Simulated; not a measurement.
The parent structure is ZnS in the zinc blende structure (space group F-43m, No. 216; a = 5.443 Å). Axes: x, y, z lie along the cube axes.

The values are results of an electronic-structure code, PBE, PAW, cutoff 420 eV, without spin-orbit coupling, not measurements.

Before the change:

| Item | Result |
|---|---|
| Band gap | 2.02 eV |
| Valence-band top at Γ | 0.00, 0.00, 0.00 eV |

One thing is altered: a free-standing slab of 7 layers (14 atoms, 2 a layer) is cut normal to [110], with 15 Å of vacuum and the in-plane cell held at bulk.

### Question
Estimate the effect on the excess energy per area of both faces.

### Answer
The excess energy per area of both faces (slab less bulk energy over the cell's area: twice a surface energy) is 0.83 J/m².

### Question
What does the calculation give for the band gap after the change?

### Answer
The band gap goes up by 0.24 eV, from 2.02 eV to 2.26 eV.

### Question
Estimate the effect on the gap character.

### Answer
The gap character amounts to direct at Γ.

### Question
Predict the new valence-band top at Γ.

### Answer
The valence-band top at Γ (three highest levels, from the VBM) goes from 0.00, 0.00, 0.00 eV to 0.00, -0.09, -0.14 eV.

### Question
Estimate the effect on the change of the spacing d23 from its bulk value of 1.925 Å.

### Answer
The change of the spacing d23 from its bulk value of 1.925 Å comes out as +2.1 %.

Slab and bulk use different k-meshes, which limits the precision of the excess energy. Stability against distortions was not tested. k-point labels follow each cell's own Brillouin zone.
